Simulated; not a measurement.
Base system: GaCuSe₂ in the chalcopyrite structure (space group I-42d, No. 122).

```
GaCuSe2
1.0
   -2.83601     2.83601     5.63158
    2.83601    -2.83601     5.63158
    2.83601     2.83601    -5.63158
Cu Ga Se
2 2 4
Direct
  0.75000   0.25000   0.50000
  0.00000   0.00000   0.00000
  0.25000   0.75000   0.50000
  0.50000   0.50000   0.00000
  0.11877   0.12500   0.49377
  0.63123   0.62500   0.50623
  0.37500   0.88123   0.00623
  0.87500   0.36877   0.99377
```

Cartesian axes are those of the cell as printed.

The values are results of PBE (plane waves to 420 eV, PAW, spin-orbit coupling left out), earlier PAW set, not measurements.

Strains are applied to the cell and any free atomic positions relax; under biaxial strain the out-of-plane vector relaxes too.

One change was made to it. Results:

| quantity | base | after |
|---|---|---|
| shortest interatomic distance | 2.430 Å | 2.417 Å |
| pressure (mean of the normal stresses, compression positive) | 0.0 GPa | 0.8 GPa |
| energy relative to the base (free energy F) | 0 meV/atom | +2.6 meV/atom |

Question: Which of these changes matches the shifts?
A. isotropic strain −4.51 %
B. uniaxial strain ε_xx = +5.25 %
C. biaxial strain −1.53 %, plane normal [001], relaxed out of plane
D. isotropic strain +2.61 %

Answer: C, biaxial strain −1.53 %, plane normal [001], relaxed out of plane. For comparison, the energy relative to the base in the other runs: isotropic strain −4.51 % gives +93 meV/atom; uniaxial strain ε_xx = +5.25 % gives +16 meV/atom; isotropic strain +2.61 % gives +24 meV/atom.

No phonon test of stability was made. The final runs are not spin-polarised.

The program is a quantum-chemistry and plane-wave code.
